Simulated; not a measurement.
Functionals compared on the (100) surface of rock-salt CaO in its 1x1 cell (cut with top plane Ca + O, bottom plane Ca + O), outermost plane spacing 2.42 Å in the ideal cut, in the program (plane waves, PAW). The structure was relaxed with PBE; the other rows are single points on it, each with its references at the same level. Cutoff 420 eV (500 eV for r2SCAN). Ionisation potential less electron affinity is the bulk band gap; PBE's edges come from a band calculation, the others move with the bulk's levels on the slab's mesh. HSE06 used the coarser mesh 5x5x1.

Model: 12-atom slab, Ca6O6, 12.1 Å thick at the start, 8x8x1 mesh, Fermi-Dirac 0.025 eV, dipole correction, all atoms relaxed; held to the start's symmetry, so lower structures may exist; no spin, no spin-orbit, no U. These notes are the PBE run's.

A dash marks a value that is undefined for that row or was read on another mesh.

| functional | surface energy (J/m²) | ionisation potential (eV) | electron affinity (eV) | gap of the slab on its k-mesh (eV) | highest filled level below the top vacuum level (eV) | rough cost of the single point |
|---|---|---|---|---|---|---|
| PBE | 0.64 | 4.23 | 0.57 | 2.97 | 4.07 | – |
| LDA | [?] | [?] | [?] | [?] | [?] | very roughly 40 core-seconds |
| PBEsol | 0.76 | 4.28 | 0.72 | 3.09 | 4.14 | roughly 30 core-seconds |
| RPBE | 0.50 | 4.07 | 0.31 | 2.82 | 3.91 | very roughly 30 core-seconds |
| r2SCAN | 0.81 | 4.42 | 0.22 | 3.48 | 4.27 | roughly 50 core-seconds |
| HSE06 | 0.72 | 5.04 | -0.28 | – | – | very roughly 4 core-minutes |

### Question
Some entries are withheld; supply them.

### Answer

- LDA, surface energy (J/m²): 0.90
- LDA, ionisation potential (eV): 4.59
- LDA, electron affinity (eV): 1.10
- LDA, gap of the slab on its k-mesh (eV): 3.12
- LDA, highest filled level below the top vacuum level (eV): 4.44

The program is a quantum-chemistry and plane-wave code.
